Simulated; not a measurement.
**HfN, thickness series**

Start from HfN in the rock salt structure (space group Fm-3m, No. 225).

```yaml
crystal:
  lattice:
    - [0.00000, 2.27401, 2.27401]
    - [2.27401, 0.00000, 2.27401]
    - [2.27401, 2.27401, 0.00000]
  atoms:
    - { symbol: N, position: [0.00000, 0.00000, 0.00000] }
    - { symbol: Hf, position: [0.50000, 0.50000, 0.50000] }
```

Cartesian axes are those of the cell as printed.

Free-standing slabs (2 atom(s) a layer) normal to the z axis with 15 Å of vacuum; in-plane cell held at bulk.

Method: PBE (PAW; 420 eV plane waves; no SOC), earlier PAW set.

Notes on the quantities. excess energy per area of both faces: slab less bulk energy over the cell's area: twice a surface energy; uncertain by up to 0.2 J/m²; layer's space group: with vacuum.

| variant | excess energy per area of both faces | thickness between the outermost nuclei | layer's space group |
|---|---|---|---|
| 1 layer | – | – | P4/mmm (No. 123) |
| 2 layers | 2.9 J/m² | 2.35 Å | P4/nmm (No. 129) |
| 3 layers | 2.8 J/m² | 4.74 Å | P4/mmm (No. 123) |
| 4 layers | 3.0 J/m² | 6.91 Å | P4/nmm (No. 129) |
| 5 layers | 2.9 J/m² | 9.26 Å | P4/mmm (No. 123) |
| 7 layers | 2.9 J/m² | 13.79 Å | P4/mmm (No. 123) |

The excess energy carries the mismatch between the slab's and the bulk's meshes. Whether these cells are dynamically stable was not tested. The final runs are not spin-polarised. An odd electron count without spin: HfN.
